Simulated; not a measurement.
Start of a relaxation of Sb2Te3 on Sb2Te3 (facing Te atop Te, which symmetry holds and which is mostly a maximum against sliding):

```yaml
crystal:
  lattice:
    - [4.24141, 0.00000, 0.00000]
    - [-2.12071, 3.67317, 0.00000]
    - [0.00000, 0.00000, 35.90000]
  atoms:
    - { symbol: Te, position: [0.33333, 0.66667, 0.25070] }
    - { symbol: Sb, position: [0.66667, 0.33333, 0.29805] }
    - { symbol: Te, position: [0.00000, 0.00000, 0.35376] }
    - { symbol: Sb, position: [0.33333, 0.66667, 0.40947] }
    - { symbol: Te, position: [0.66667, 0.33333, 0.45682] }
    - { symbol: Te, position: [0.66667, 0.33333, 0.54318] }
    - { symbol: Sb, position: [0.00000, 0.00000, 0.59053] }
    - { symbol: Te, position: [0.33333, 0.66667, 0.64624] }
    - { symbol: Sb, position: [0.66667, 0.33333, 0.70195] }
    - { symbol: Te, position: [0.00000, 0.00000, 0.74930] }
```

Calculation: PBE+D3(BJ) (plane waves to 420 eV, PAW). Scalar-relativistic, without spin–orbit coupling. Its k-point mesh 9×9×1, Fermi–Dirac width 0.01 eV. A dipole correction is on.

Held fixed: the whole cell; free forces relaxed under 0.012 eV/Å.

### Question
What does it relax into, and how much energy is released?

### Answer
The energy falls by 0.208 eV, and the end has space group P-3m1, which the start had and the run cannot lower; the largest move of an atom within the cell is 0.333 Å (Sb4).

```yaml
crystal:
  lattice:
    - [4.24141, 0.00000, 0.00000]
    - [-2.12071, 3.67317, 0.00000]
    - [0.00000, 0.00000, 35.90000]
  atoms:
    - { symbol: Te, position: [0.33333, 0.66667, 0.24218] }
    - { symbol: Sb, position: [0.66667, 0.33333, 0.28997] }
    - { symbol: Te, position: [0.00000, 0.00000, 0.34515] }
    - { symbol: Sb, position: [0.33333, 0.66667, 0.40020] }
    - { symbol: Te, position: [0.66667, 0.33333, 0.44824] }
    - { symbol: Te, position: [0.66667, 0.33333, 0.55176] }
    - { symbol: Sb, position: [0.00000, 0.00000, 0.59980] }
    - { symbol: Te, position: [0.33333, 0.66667, 0.65485] }
    - { symbol: Sb, position: [0.66667, 0.33333, 0.71003] }
    - { symbol: Te, position: [0.00000, 0.00000, 0.75782] }
```
